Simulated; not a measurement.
Output of an unnamed-code run (abridged):

```
WARN the atoms were moved onto the symmetric positions of the space group found under crystal.symmetry.tolerance 1.0e-5 (fractional …
WARN basis.ecutwfc = 420 eV, the default
WARN dft: RAYON_NUM_THREADS=1 ignored (pool sized by the plan → 1); use --threads N
Pseudopotentials: kind: paw
Pseudopotential: Re, paw, valence charge 15
Crystal: 4 atoms, lattice volume = 147.348 Å³
Basis set: ecut = 420 eV, 2889 PW (Γ), exchange–correlation on 40×40×320 points (8 copies of the dense FFT grid, shifted against one another)
Bands: 36, of which v1, the nominal top of the filled ones, is band 30 counted from 1 (29 counted from 0)
Symmetry: 12 space group operations
Space group: P-3m1 (ITA 164), of the structure as read, at distance tolerance 5.3e-5 Å
k-points: 12 of 81
PAW frozen core: Re, regenerated for the run's functional, and the local potential with it
Initial density: superposition of atomic densities (neutral atoms: chi_scale 0, normalization atom)
Initial wavefunctions: pseudopotential atomic-orbital guess
Eigensolver: davidson
Functional: x = pbesol(κ = 0.804, μ = 0.12345679012345678), c = pbesol(β = 0.046)
SCF iter   1: F=—  HF=-42952.755988 eV  |F-HF|=—  |Δ(HF+E_count)|=         —  Δρ=4.59e-2  dr2=1.75e1  ethr=3.10e-3  ⟨swp⟩=9.0  Hψ=2244  notcnv=0  defer=1
all-band conjugate gradients solve this SCF's bands
preconditioner: auto → LDOS
SCF iter   2: F=—  HF=-42952.854706 eV  |F-HF|=—  |Δ(HF+E_count)|=   9.87e-2  Δρ=4.73e-2  dr2=2.57e1  ethr=3.10e-3  ⟨swp⟩=3.9  Hψ=1190  notcnv=0  defer=8
SCF iter   3: F=—  HF=-42950.912412 eV  |F-HF|=—  |Δ(HF+E_count)|=    1.94e0  Δρ=5.99e-3  dr2=8.35e-2  ethr=3.10e-3  ⟨swp⟩=3.7  Hψ=1172  notcnv=0  defer=5
SCF iter   4: F=—  HF=-42950.906516 eV  |F-HF|=—  |Δ(HF+E_count)|=   5.90e-3  Δρ=1.60e-3  dr2=7.47e-3  ethr=1.39e-4  ⟨swp⟩=2.3  Hψ=812  notcnv=0  defer=7
SCF iter   5: F=—  HF=-42950.906661 eV  |F-HF|=—  |Δ(HF+E_count)|=   1.45e-4  Δρ=5.69e-4  dr2=2.56e-3  ethr=1.24e-5  ⟨swp⟩=2.9  Hψ=836  notcnv=0  defer=7
SCF iter   6: F=—  HF=-42950.906562 eV  |F-HF|=—  |Δ(HF+E_count)|=   9.94e-5  Δρ=2.34e-4  dr2=1.58e-4  ethr=4.26e-6  ⟨swp⟩=2.3  Hψ=651  notcnv=0  defer=7
SCF iter   7: F=—  HF=-42950.906560 eV  |F-HF|=—  |Δ(HF+E_count)|=   1.75e-6  Δρ=5.06e-5  dr2=3.36e-6  ethr=2.63e-7  ⟨swp⟩=2.5  Hψ=709  notcnv=0  defer=7
SCF iter   8: F=—  HF=-42950.906562 eV  |F-HF|=—  |Δ(HF+E_count)|=   2.33e-6  Δρ=1.42e-5  dr2=3.62e-7  ethr=5.60e-9  ⟨swp⟩=3.2  Hψ=913  notcnv=0  defer=7
SCF iter   9: F=-42950.906563 eV  HF=-42950.906563 eV  |F-HF|=2.57e-8  |Δ(HF+E_count)|=   5.52e-7  Δρ=3.13e-6  dr2=2.61e-8  ethr=1.67e-10  ⟨swp⟩=10.6  Hψ=2174  notcnv=0
SCF 1 converged in 9 iterations: F = -42950.906563 eV  dr2 = 2.61e-8
SCF converged after 9 iterations
Free energy (F): -42950.906563 eV
Harris-Foulkes:  -42950.906563 eV  (|F-HF|=2.57e-8)
Internal energy: -42950.878795 eV  (E = F + TS)
E sigma→0 (E₀):  -42950.892679 eV
Entropy (-TS):   -0.027768 eV (-6.942 meV/atom)
Fermi energy:    6.450572 eV
--- Per-component energies (eV) ---
  E_band       = -1332.720899
  E_kinetic    = 2084.768167
  E_local      = -74619.576033  (includes V_loc(G=0)·N_el)
  E_nonlocal   = 332.073863
  E_hartree    = 36319.620592
  E_xc         = -1412.692288
  E_vxc        = -1154.461737  (∫ρ·V_xc dr)
  E_paw        = -34304.118010  (= ΣΔE_a)
  E_vpaw       = -614.728666  (= ΣTr[D̂ρ^β])
  E_aug_tail   = 0.000200  (compensation charges beyond the density's cutoff)
  E_ewald      = 28648.111406
  E_core_change = 0.933306  (= ΣΔE_core)
  E_smearing   = -0.027768  (= −TS)
  E_closure    = 0.000000  (closes the sum)
  Σ components = -42950.906563   (vs F -42950.906563, Δ=0.00e0)
--- Forces (eV/Å), atoms counted from 1 ---
  atom   1  Re     0.00000000     0.00000000     1.28969595
  atom   2  Re    -0.00000000    -0.00000000    -1.41940549
  atom   3  Re     0.00000000     0.00000000     1.41940549
  atom   4  Re    -0.00000000    -0.00000000    -1.28969595
  max |Σ_I F_I| component: 1.16e-17 eV/Å
--- Stress (GPa, compression-positive) ---
       -4.214508      -0.000000       0.000000
        0.000000      -4.214508      -0.000000
        0.000000       0.000000      -5.957335
  P = ⅓ Tr σ = -4.7955 GPa (-47.955 kbar)
  The stress holds the Pulay correction. Without it, at fixed plane waves, as pw.x and ABINIT print it: P = -4.8288 GPa
--- Band table (eV; the first three rows and the last of 12) ---
  k-point 0: bands = ["-73.3849", "-73.3509", "-73.3126", "-73.2841", "-35.7802", "-35.4783", "-35.0857", "-34.7472", "-34.7356", "-34.7356", "-34.6644", "-34.6644", "-34.5864", "-34.5864", "-34.5712", "-34.5712", "-2.9701", "-1.5684", "-0.3532", [...]
  k-point 1: bands = ["-73.3726", "-73.3403", "-73.3040", "-73.2771", "-35.7405", "-35.4642", "-35.1059", "-34.8462", "-34.7950", "-34.7704", "-34.7553", "-34.6934", "-34.6888", "-34.6645", "-34.6116", "-34.5929", "-2.4676", "-1.0811", "0.1740", [...]
  k-point 2: bands = ["-73.3405", "-73.3131", "-73.2825", "-73.2602", "-35.6383", "-35.4612", "-35.2402", "-35.1022", "-35.0138", "-34.9751", "-34.8944", "-34.8551", "-34.7663", "-34.7469", "-34.6755", "-34.6487", "-1.2089", "-0.0022", "1.2581", [...]
  k-point 11: bands = ["-73.2424", "-73.2424", "-73.2377", "-73.2377", "-35.5515", "-35.5515", "-35.5002", "-35.3687", "-35.3539", "-35.3539", "-35.2365", "-35.1773", "-35.0705", "-35.0705", "-34.9040", "-34.9040", "1.5423", "2.1017", "2.1017", [...]
```

The structure:

```
CELL_PARAMETERS angstrom
      2.73713     0.00000     0.00000
     -1.36857     2.37043     0.00000
      0.00000     0.00000    22.71030
ATOMIC_POSITIONS crystal
  Re 0.33333 0.66667 0.35226
  Re 0.66667 0.33333 0.45075
  Re 0.33333 0.66667 0.54924
  Re 0.66667 0.33333 0.64774
```

Task: What input produced this log?

Result: Other spellings and defaults could give the same log, and not every line can be read from it. The input that was run (DFT, PBEsol, plane waves, PAW files made with PBE):

Unnamed-code input:
```yaml
# Re
crystal:
  lattice:
    - [2.73713400, 0.00000000, 0.00000000]
    - [-1.36856700, 2.37042700, 0.00000000]
    - [0.00000000, 0.00000000, 22.71030000]
  atoms:
    - { symbol: Re, position: [0.33333300, 0.66666700, 0.35226300] }
    - { symbol: Re, position: [0.66666700, 0.33333300, 0.45075100] }
    - { symbol: Re, position: [0.33333300, 0.66666700, 0.54924400] }
    - { symbol: Re, position: [0.66666700, 0.33333300, 0.64773700] }
kpoints:
  mp_grid:
    grid: [9, 9, 1]
hamiltonian:
  xc: pbesol
  pseudopotentials:
    paw: { folder: ./paw }
    kind: paw
scf:
  occupations:
    method: fermi_dirac
    width: 0.05
output:
  forces: true
  eigenvalues: true
  stress: true
```

The starting cell comes from a database of computed structures (which also holds hypothetical and non-ambient phases and stackings), without a prior relaxation at this level. The slab is cut from that crystal, and its faces are unrelaxed. Its lattice was rescaled in the plane by a random factor within 2.5 % of one. Spin-orbit coupling is off. Spin polarisation is off. Forces in this geometry exceed 1 eV/Å.

The unnamed code is a quantum-chemistry and plane-wave program.
